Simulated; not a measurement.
Step 5 of the relaxation of O interstitial started as a split pair with O in wurtzite ZnO, charge 0: positions (Å) and forces (eV/Å). The numbers are results of PBE, PAW (plane waves to 420 eV), not measurements. 2×2×2 shifted k-points, no spin polarisation. The relaxation began from host sites, with small random moves. Other starts of this defect can end lower.

```
97
Lattice="9.8385 0.0000 0.0000 0.0000 11.3605 0.0000 0.0000 0.0000 10.5876" Properties=species:S:1:pos:R:3:forces:R:3 pbc="T T T"
Zn    -0.0170     1.9511     5.1155   -0.0038   -0.1453   -0.0052
Zn    -0.0126     4.2059     2.7941    0.1290   -0.1397   -0.2543
Zn     1.8329     0.7745     2.6598   -0.1551    0.0674   -0.0834
Zn     1.6799     4.7857     5.3404   -0.0221   -0.0127    0.0041
O     -0.0100     3.9188     4.7552    0.0014    0.1166    0.0675
O      1.6589     0.9283     4.6238   -0.0165    0.0183   -0.0010
O      1.6666     4.8041     1.9927    0.0156   -0.0001    0.0250
Zn     0.0311     1.8568    10.3242   -0.0404    0.0066    0.1601
Zn    -0.0025     3.7862     7.8834    0.0070   -0.0365    0.0171
Zn     1.6433     0.9412     7.8270   -0.0444    0.0269   -0.0457
Zn     1.6286     4.7376    10.5774    0.0452   -0.0137   -0.0260
O      0.0036     1.9058     7.1944    0.0042   -0.0052    0.0843
O      0.0052     3.7774     9.9262   -0.0752    0.0591   -0.0605
O      1.6952     0.9022     9.8217    0.0464   -0.0361    0.0649
O      1.6536     4.7515     7.3329    0.0164    0.0017   -0.0186
Zn     0.0011     7.5860     5.2931    0.0133   -0.0100   -0.0057
Zn     0.0028     9.4878     2.6185   -0.0219    0.0268    0.0084
Zn     1.6697     6.7020     2.6456   -0.0123   -0.0339    0.0006
Zn     1.6378    10.3961     5.2719    0.0092    0.0020   -0.0041
O      0.0003     7.5815     2.0063   -0.0098    0.0262   -0.0050
O     -0.0002     9.4684     4.6276   -0.0083   -0.0038   -0.0202
O      1.6506     6.6580     4.6491    0.0034    0.0222    0.0078
O      1.7108    10.2778     1.9718   -0.0156    0.0131   -0.0250
Zn     0.0007     7.5885    10.5904   -0.0064   -0.0081   -0.0068
Zn     0.0052     9.4702     7.9430   -0.0133    0.0016   -0.0030
Zn     1.6419     6.6477     7.9530   -0.0098   -0.0134   -0.0078
Zn     1.6688    10.3958    10.5576   -0.0364    0.0497   -0.0162
O      0.0018     7.5768     7.2964    0.0166    0.0084    0.0005
O      0.0016     9.4795     9.9447   -0.0036   -0.0067    0.0211
O      1.6367     6.6359     9.9517    0.0025    0.0041    0.0058
O      1.6425    10.3898     7.2661    0.0088   -0.0012    0.0023
Zn     3.2758     1.9082     5.2707   -0.0034   -0.0097    0.0035
Zn     3.2678     3.7888     2.6381   -0.0429   -0.0178   -0.0185
Zn     4.9211     0.9586     2.6199   -0.0193    0.0218   -0.0052
Zn     4.9169     4.7249     5.2870   -0.0083    0.0147    0.0097
O      3.2845     1.9042     1.9672    0.0554    0.0052    0.0554
O      3.2669     3.8007     4.6418    0.0053    0.0024   -0.0074
O      4.9085     0.9599     4.6236   -0.0017   -0.0082    0.0083
O      4.9227     4.7009     2.0058    0.0090    0.0264    0.0010
Zn     3.2743     1.8880    10.5516   -0.0219   -0.0410   -0.0318
Zn     3.2875     3.7848     7.9457   -0.0175    0.0173    0.0015
Zn     4.9141     0.9519     7.9293    0.0082    0.0030    0.0096
Zn     4.9214     4.7236    10.5923   -0.0010   -0.0213    0.0037
O      3.2926     1.9100     7.2662    0.0003   -0.0134   -0.0076
O      3.2754     3.7861     9.9477   -0.0099    0.0361    0.0090
O      4.9236     0.9458     9.9290   -0.0250   -0.0142   -0.0012
O      4.9180     4.7332     7.2921   -0.0040    0.0025   -0.0130
Zn     3.2969     7.5824     5.3020   -0.0200    0.0010   -0.0066
Zn     3.3490     9.4049     2.6473    0.0012    0.0209    0.0148
Zn     4.9329     6.5798     2.6492   -0.0001   -0.0094    0.0082
Zn     4.9205    10.4361     5.2857   -0.0002    0.0041   -0.0121
O      3.3273     7.5428     1.9828   -0.0131    0.0127    0.0083
O      3.2958     9.4660     4.6473    0.0006   -0.0051   -0.0072
O      4.9186     6.6189     4.6539    0.0149   -0.0081   -0.0106
O      4.9200    10.4302     1.9863    0.0083   -0.0275    0.0066
Zn     3.2926     7.5637    10.5700    0.0135   -0.0042   -0.0082
Zn     3.2884     9.4716     7.9227   -0.0015   -0.0128   -0.0086
Zn     4.9200     6.6213     7.9400    0.0049   -0.0133   -0.0088
Zn     4.9240    10.4152    10.5696    0.0059    0.0134   -0.0082
O      3.2863     7.5718     7.2998   -0.0035    0.0151    0.0057
O      3.3033     9.4493     9.9208    0.0129   -0.0122    0.0011
O      4.9276     6.6085     9.9388   -0.0017    0.0222    0.0095
O      4.9231    10.4230     7.2865   -0.0012    0.0025    0.0039
Zn     6.5347     1.9100     5.2948    0.0182   -0.0317    0.0071
Zn     6.5932     3.7837     2.6323   -0.0411   -0.0542   -0.0070
Zn     8.0569     0.8753     2.7172   -0.1483   -0.0704   -0.0002
Zn     8.1405     4.7879     5.3449    0.0426   -0.0020    0.0015
O      6.5341     1.9001     1.9673    0.0204   -0.0047   -0.0353
O      6.5619     3.7963     4.6425   -0.0030   -0.0060   -0.0087
O      8.1457     0.9024     4.7143   -0.0146    0.0212    0.0596
O      8.1479     4.8436     1.9935    0.0036    0.1091    0.0357
Zn     6.5731     1.8864    10.5440    0.0040    0.0054    0.0576
Zn     6.5489     3.7912     7.9510    0.0181   -0.0004    0.0175
Zn     8.1991     0.9454     7.8382    0.0416    0.0276   -0.0349
Zn     8.2036     4.7382    10.5909    0.0448   -0.0112   -0.0877
O      6.5423     1.9112     7.2906   -0.0153    0.0050   -0.0057
O      6.5671     3.7901     9.9516   -0.0095    0.0141    0.0007
O      8.1752     0.9382     9.8455    0.0140   -0.0877    0.0277
O      8.1829     4.7528     7.3358   -0.0206    0.0185   -0.0169
Zn     6.5376     7.5872     5.3081    0.0063   -0.0147   -0.0032
Zn     6.5316     9.4566     2.6432   -0.0647   -0.0183    0.0380
Zn     8.1613     6.7284     2.6576    0.0368   -0.0756   -0.0124
Zn     8.1947    10.3761     5.2966   -0.0057    0.0043    0.0166
O      6.5185     7.5824     1.9878   -0.0106    0.0501    0.0008
O      6.5392     9.4624     4.6477    0.0031    0.0026   -0.0137
O      8.1862     6.6633     4.6587   -0.0217    0.0131    0.0073
O      8.1566    10.3726     2.0044    0.0970    0.0967   -0.0234
Zn     6.5567     7.5762    10.5733   -0.0003   -0.0262   -0.0081
Zn     6.5544     9.4734     7.9414    0.0099   -0.0008   -0.0071
Zn     8.2008     6.6518     7.9544   -0.0068   -0.0286   -0.0060
Zn     8.1936    10.4288    10.5825    0.0555    0.0954   -0.0221
O      6.5533     7.5770     7.3072   -0.0006    0.0112   -0.0048
O      6.5639     9.4666     9.9402   -0.0283   -0.0026    0.0078
O      8.2065     6.6362     9.9501   -0.0054    0.0047    0.0214
O      8.2005    10.3893     7.2939   -0.0002   -0.0131   -0.0031
O     -0.3180     2.2872     2.6638   -0.0663   -0.4903   -0.0484
O      0.1650     1.2644     1.6408    0.2786    0.4743    0.1647
```

The cell's energy here lies 0.17 eV above the relaxed end, reached after 9 steps.
